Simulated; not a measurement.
HfB2: response to strain

Base system: HfB$_{2}$ (space group P6/mmm, No. 191; a = 3.1457 Å, c = 3.4863 Å; relaxed with 0.1 eV smearing). Axes: x lies along a and z along c of the hexagonal cell.

Strains are applied to the cell and any free atomic positions relax; under biaxial strain the out-of-plane vector relaxes too; under stress the whole cell relaxes.

Method: Kohn–Sham DFT with the PBE functional, run with PAW and 420 eV plane waves, scalar-relativistic without spin-orbit coupling.

Notes on the quantities. energy relative to the base: free energy F; pressure: mean of the normal stresses, compression positive.

| variant | volume per atom | energy relative to the base | space group | pressure |
|---|---|---|---|---|
| base | 9.96 Å³ | 0 meV/atom | P6/mmm (No. 191) | 0.0 GPa |
| biaxial strain +4.12 %, plane normal [001], relaxed out of plane | 10.56 Å³ | – | P6/mmm (No. 191) | -13.8 GPa |
| isotropic strain −1.42 % | 9.54 Å³ | +15 meV/atom | P6/mmm (No. 191) | 11.6 GPa |
| isotropic strain −0.64 % | 9.77 Å³ | +2.9 meV/atom | P6/mmm (No. 191) | 5.0 GPa |
| tensor shear ε_yz = +2.55 % | 9.95 Å³ | +21 meV/atom | C2/m (No. 12) | 0.8 GPa |
| uniaxial stress, 8 GPa tension along z | 10.09 Å³ | +5.2 meV/atom | P6/mmm (No. 191) | – |
| tensor shear ε_xz = +2.52 % | 9.95 Å³ | +20 meV/atom | C2/m (No. 12) | 0.8 GPa |

Beyond what the load breaks, stability against distortions was not tested. All final runs are without spin polarisation.
